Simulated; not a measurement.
Input and output of a self-consistent single point for Al₃Ni₂ (P3m1, 5 atoms in the cell) (unnamed code).

Computed with LDA (PW92), default PAW files made with PBE (plane waves; the unnamed code).

```yaml
crystal:
  lattice:
    - [4.00618, 0.00000, 0.00000]
    - [-2.00309, 3.46946, 0.00000]
    - [0.00000, 0.00000, 4.89550]
  atoms:
    - { symbol: Al, position: [0.00000, 0.00000, 0.01021] }
    - { symbol: Al, position: [0.33333, 0.66667, 0.64808] }
    - { symbol: Al, position: [0.66667, 0.33333, 0.35192] }
    - { symbol: Ni, position: [0.33333, 0.66667, 0.14657] }
    - { symbol: Ni, position: [0.66667, 0.33333, 0.85343] }
```

Reference input (self-consistent single point, DFT, LDA (PW92), plane waves, default PAW files made with PBE): basis.ecutwfc = 30.9 Ry; kpoints.mp_grid.grid = 10 10 7; hamiltonian.xc = lda; hamiltonian.pseudopotentials = {kind: paw} (the program's default PAW files); scf.occupations.method = fermi_dirac; scf.occupations.width = 0.0073 Ry. This run's input differs from it in these lines:

Unnamed-code input:
```diff
@@ -15,3 +15,3 @@
   mp_grid:
-    grid: [10, 10, 7]
+    grid: [8, 8, 6]
 hamiltonian:
@@ -22,4 +22,3 @@
   occupations:
-    method: fermi_dirac
-    width: 0.0073 Ry
+    method: tetrahedron
 output:
```

Output, abridged:

```
SCF iter   1: F=—  HF=-13088.642623 eV  |F-HF|=—  |Δ(HF+E_count)|=         —  Δρ=9.65e-3  dr2=2.99e-2  ethr=1.77e-3  ⟨swp⟩=7.3  Hψ=6667  notcnv=0
all-band conjugate gradients solve this SCF's bands
preconditioner: auto → Kerker (q_TF=auto, 2.547 Å⁻¹)
SCF iter   2: F=—  HF=-13088.642854 eV  |F-HF|=—  |Δ(HF+E_count)|=   2.32e-4  Δρ=9.81e-3  dr2=6.86e-2  ethr=6.63e-5  ⟨swp⟩=2.4  Hψ=3123  notcnv=0  defer=49
SCF iter   3: F=—  HF=-13088.635103 eV  |F-HF|=—  |Δ(HF+E_count)|=   7.75e-3  Δρ=3.77e-3  dr2=6.83e-3  ethr=6.63e-5  ⟨swp⟩=2.1  Hψ=2120  notcnv=0  defer=49
   [... lines left out ...]
SCF iter   9: F=—  HF=-13088.633229 eV  |F-HF|=—  |Δ(HF+E_count)|=   4.33e-6  Δρ=1.86e-5  dr2=1.68e-7  ethr=3.38e-9  ⟨swp⟩=2.1  Hψ=2117  notcnv=0  defer=49
SCF iter  10: F=-13088.633230 eV  HF=-13088.633230 eV  |F-HF|=2.46e-9  |Δ(HF+E_count)|=   1.13e-6  Δρ=3.08e-6  dr2=6.05e-9  ethr=2.22e-10  ⟨swp⟩=5.8  Hψ=5576  notcnv=0
the band table was not solved further: it holds the bands as the self-consistency loop left them (on a frozen-density pass, as that pass's own solve left …
SCF 1 converged in 10 iterations: F = -13088.633230 eV  dr2 = 6.05e-9
Stability not checked (fill_not_monotonic)
Free energy (F): -13088.633230 eV
Internal energy: -13088.632936 eV  (E = F + TS)
E sigma→0 (E₀):  -13088.633230 eV
Entropy (-TS):   -0.000294 eV (-0.059 meV/atom)
Fermi energy:    10.959188 eV
--- Forces (eV/Å), atoms counted from 1 ---
  atom   1  Al     0.00000000    -0.00000000    -0.20342558
  atom   2  Al     0.00000000    -0.00000000     0.14947375
  atom   3  Al    -0.00000000     0.00000000    -0.02170483
  atom   4  Ni    -0.00000000     0.00000000    -0.04696178
  atom   5  Ni     0.00000000    -0.00000000     0.12261396
--- Stress (GPa, compression-positive) ---
       -5.193596       0.000000       0.000000
        0.000000      -5.193596       0.000000
        0.000000      -0.000000      -6.114906
  P = ⅓ Tr σ = -5.5007 GPa (-55.007 kbar)
  The stress holds the Pulay correction. Without it, at fixed plane waves, as pw.x and ABINIT print it: P = -5.5826 GPa
```

The run converged in 10 iterations. Against the reference run the free energy goes up by 5.9 meV/atom (chiefly because the reference's holds a Fermi–Dirac entropy term, -TS, of -8.4 meV/atom, which nearly vanishes with tetrahedra; it isn't a measure of the mesh error), the pressure moves little (-5.45 to -5.50 GPa) and the largest force moves little (0.204 to 0.203 eV/Å).

The starting cell comes from a database of computed structures (which also holds hypothetical and non-ambient phases and stackings), without a prior relaxation at this level. Its lattice was rescaled by up to half a per cent. One atom was moved a little off its site on purpose. Spin polarisation is off. With a pressure of about -5.5 GPa the cell is away from its equilibrium volume at this level. The unnamed code's pressure includes its estimate of the finite-basis (Pulay) stress.
